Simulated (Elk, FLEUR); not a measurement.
A FLEUR input for a self-consistent single point of PdIn (P1, 2 atoms in the cell) (DFT, PBE, all-electron FLAPW (FLEUR), scalar-relativistic valence):

Input of the input generator:

```
scf PdIn
&input film=f /
6.0187777069 0.0000000000 0.0000000000
0.0000000000 6.0187777069 0.0000000000
0.0000000000 0.0000000000 6.0187777069
1.0
1.0 1.0 1.0

2
49 0.5013010000 0.4983590000 0.4934660000
46 -0.0013010000 0.0016410000 0.0065340000

&comp jspins=1 /
&kpt div1=8 div2=8 div3=8 gamma=t /
&end /
```

```xml
<?xml version="1.0" encoding="UTF-8" standalone="no"?>
<fleurInput fleurInputVersion="0.39">
   <comment>
      scf PdIn                                                                                            
   </comment>
   <calculationSetup>
      <cutoffs Kmax="4.1" Gmax="14.3" GmaxXC="14.3" numbands="0"/>
      <scfLoop itmax="80" minDistance="0.00001" maxIterBroyd="15" imix="Anderson" alpha="0.05" precondParam="0.0" spinf="2.0"/>
      <coreElectrons ctail="T" frcor="F" kcrel="0" coretail_lmax="0"/>
      <xcFunctional name="pbe" relativisticCorrections="F"/>
      <magnetism jspins="1"/>
      <soc l_soc="F" theta="0.0" phi="0.0" spav="F"/>
      <expertModes spex="0" secvar="F"/>
      <geometryOptimization l_f="T" forcealpha="1.0" forcemix="BFGS" epsdisp="0.00001" epsforce="0.00001"/>
      <ldaU l_linMix="F" mixParam="0.05" spinf="1.0"/>
   </calculationSetup>
   <cell>
      <bzIntegration valenceElectrons="29.0" mode="gauss" fermiSmearingEnergy="0.00499791">
         <kPointListSelection listName="default-1"/>
         <!-- k-points included here -->
         <xi:include xmlns:xi="http://www.w3.org/2001/XInclude" href="kpts.xml"> </xi:include>
      </bzIntegration>
      <!-- symmetry operations included here -->
      <xi:include xmlns:xi="http://www.w3.org/2001/XInclude" href="sym.xml"> </xi:include>
      <bulkLattice scale="1.0">
         <bravaisMatrix>
            <row-1>    6.0187777068999999     0.0000000000000000     0.0000000000000000</row-1>
            <row-2>    0.0000000000000000     6.0187777068999999     0.0000000000000000</row-2>
            <row-3>    0.0000000000000000     0.0000000000000000     6.0187777068999999</row-3>
         </bravaisMatrix>
      </bulkLattice>
   </cell>
   <atomSpecies>
      <species name="Indium (In)" element="In" atomicNumber="49">
         <mtSphere radius="2.45" gridPoints="847" logIncrement="0.015"/>
         <atomicCutoffs lmax="10" lnonsphr="8"/>
         <electronConfig flipSpins="F">
            <coreConfig>(1s1/2) (2s1/2) (2p1/2) (2p3/2) (3s1/2) (3p1/2) (3p3/2) (4s1/2) (3d3/2) (3d5/2) (4p1/2) (4p3/2)</coreConfig>
            <valenceConfig>(5s1/2) (4d3/2) (4d5/2) (5p1/2) (5p3/2)</valenceConfig>
            <stateOccupation state="(5p1/2)" spinUp="0.1666666666667" spinDown="0.1666666666667"/>
            <stateOccupation state="(5p3/2)" spinUp="0.3333333333333" spinDown="0.3333333333333"/>
         </electronConfig>
         <energyParameters s="5" p="5" d="5" f="4"/>
         <lo type="SCLO" l="2" n="4" eDeriv="0"/>
      </species>
      <species name="Palladium (Pd)" element="Pd" atomicNumber="46">
         <mtSphere radius="2.45" gridPoints="847" logIncrement="0.015"/>
         <atomicCutoffs lmax="10" lnonsphr="8"/>
         <electronConfig flipSpins="F">
            <coreConfig>(1s1/2) (2s1/2) (2p1/2) (2p3/2) (3s1/2) (3p1/2) (3p3/2) (4s1/2) (3d3/2) (3d5/2)</coreConfig>
            <valenceConfig>(4p1/2) (4p3/2) (5s1/2) (4d3/2) (4d5/2)</valenceConfig>
            <stateOccupation state="(5s1/2)" spinUp="0.5" spinDown="0.5"/>
            <stateOccupation state="(4d3/2)" spinUp="1.8" spinDown="1.8"/>
            <stateOccupation state="(4d5/2)" spinUp="2.7" spinDown="2.7"/>
         </electronConfig>
         <energyParameters s="5" p="5" d="4" f="4"/>
         <lo type="SCLO" l="1" n="4" eDeriv="0"/>
      </species>
   </atomSpecies>
   <atomGroups>
      <atomGroup species="Indium (In)">
         <relPos label="                   1">-.4986990000 .4983590000 .4934660000</relPos>
         <force calculate="T" relaxXYZ="TTT"/>
      </atomGroup>
      <atomGroup species="Palladium (Pd)">
         <relPos label="                   2">-.0013010000 .0016410000 .0065340000</relPos>
         <force calculate="T" relaxXYZ="TTT"/>
      </atomGroup>
   </atomGroups>
   <output dos="F" band="F" slice="F">
      <checks vchk="F" cdinf="F"/>
      <bandDOS minEnergy="-.5*Htr" maxEnergy="0.5*Htr" sigma="0.015" storeEVData="T"/>
      <vacuumDOS vacdos="F" integ="F" star="F" nstars="0" locx1="0.0" locy1="0.0" locx2="0.0" locy2="0.0" nstm="0" tworkf="0.0"/>
      <unfoldingBand unfoldBand="F" supercellX="1" supercellY="1" supercellZ="1"/>
      <plotting iplot="0" polar="F">
         <plot TwoD="T" vec1="  1.0  0.0  0.0" vec2="  0.0  1.0  0.0" vec3="  0.0  0.0  1.0" zero="  0.0  0.0  0.0" file="plot"/>
      </plotting>
      <chargeDensitySlicing numkpt="0" minEigenval="0.0" maxEigenval="0.0" nnne="0" pallst="F"/>
      <specialOutput eonly="F"/>
      <magneticCircularDichroism mcd="F" energyLo="-10.0" energyUp="0.0"/>
   </output>
  <!-- We include the file relax.xml here to enable relaxations (see documentation) -->
  <xi:include xmlns:xi="http://www.w3.org/2001/XInclude" href="relax.xml"> <xi:fallback/> </xi:include>
</fleurInput>
```

Translate this input to Elk.

This is the input that was run; spellings and numerical settings could be chosen otherwise.

```
tasks
  0

xctype
  20

rgkmax
  7.5

gmaxvr
  14.0

nxoapwlo
  1

rmtscf
  0.95

stype
  0

swidth
  0.00499791

avec
    6.0187777069    0.0000000000    0.0000000000
    0.0000000000    6.0187777069    0.0000000000
    0.0000000000    0.0000000000    6.0187777069

atoms
  2   : nspecies
  'In.in'   : spfname
  1   : natoms; atposl, bfcmt below
  0.5013010000  0.4983590000  0.4934660000    0.0 0.0 0.0
  'Pd.in'   : spfname
  1   : natoms; atposl, bfcmt below
  -0.0013010000  0.0016410000  0.0065340000    0.0 0.0 0.0

ngridk
  8 8 8
```

Basis, cutoffs, solver keys and any potentials are the target program's own. This input uses DFT, PBE, all-electron FP-LAPW, Elk's shipped species files, LAPW+lo basis.

The starting cell has typed, rounded lattice constants, without a prior relaxation at this level. Its atoms were displaced at random from the sites of space group no. 221. For this run, on top of that: lattice scaled by 0.98.
